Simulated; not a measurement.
## Si: point defects

Start from a 16-atom supercell of Si in the diamond structure (space group Fd-3m, No. 227; a = 5.444 Å) at its relaxed geometry.

One neutral defect a cell, atoms relaxed at fixed cell.

Calculations: unnamed code, r2SCAN, PAW, cutoff 500 eV, spin-orbit coupling left out, earlier PAW set.

```csv
change,largest displacement of a host atom from its site in the perfect cell,pressure
perfect supercell,–,0.0 GPa
Ti on a Si site,0.10 Å,2.7 GPa
Li interstitial (started 2.22 Å from the nearest host atom),0.06 Å,1.2 GPa
H interstitial (started 2.22 Å from the nearest host atom),0.03 Å,…
"Si interstitial (started 2.36 Å from the nearest host atom), symmetric start",0.05 Å,3.2 GPa
Ge on a Si site,0.03 Å,0.6 GPa
```

Task: Complete the table.

Result: 
- H interstitial (started 2.22 Å from the nearest host atom), pressure: 0.4 GPa

The H interstitial sits in the open space between the host atoms, where it hardly moves them. Neutral H in silicon is more stable at the centre of a Si–Si bond, which it pushes apart; that site isn't shown here. The cell is small, so the values are those of an ordered compound at a high defect concentration; dilute-limit values will differ. A case with no gap was solved on a k-mesh chosen for an insulator, which is coarse for it. Defects with a symmetric start kept the site's symmetry and may sit on a saddle; the others started slightly shaken. Starting moments died away, wholly or in part, for Ti on a Si site, Li interstitial (started 2.22 Å from the nearest host atom), H interstitial (started 2.22 Å from the nearest host atom) and Si interstitial (started 2.36 Å from the nearest host atom) and more; another magnetic solution may exist.
